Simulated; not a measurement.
Al2Cu: response to strain

Take Al2Cu (space group I4/mcm, No. 140; a = 6.0594 Å, c = 4.8739 Å) as the base. Axes: x, y, z lie along a, b, c of the conventional cell.

Strains are applied to the cell and any free atomic positions relax.

Levels (PAW, earlier PAW set): PBE (420 eV, spin-orbit coupling left out); PBEsol (420 eV, spin-orbit coupling left out).

The base cell above is that of PBE; each level relaxes its own structures.

Notes on the quantities. pressure: mean of the normal stresses, compression positive.

```csv
case,"pressure, PBE","pressure, PBEsol"
isotropic strain +0.49 %,-1.4 GPa,(withheld)
uniaxial strain ε_zz = −1.22 %,1.2 GPa,(withheld)
"strain tensor (xx, yy, zz, yz, xz, xy) = (+0.54, +1.00, −0.70, −2.02, +0.17, +0.13) %",-0.8 GPa,-0.8 GPa
```

**Question.** Some entries are withheld; estimate them.

**Answer.** 
- isotropic strain +0.49 %, pressure, PBEsol: -1.5 GPa
- uniaxial strain ε_zz = −1.22 %, pressure, PBEsol: 1.4 GPa

As rounded here, the two levels differ by at most 0.2 GPa. They put the cases in the same order.

No phonon test of stability was made. All final runs are without spin polarisation.
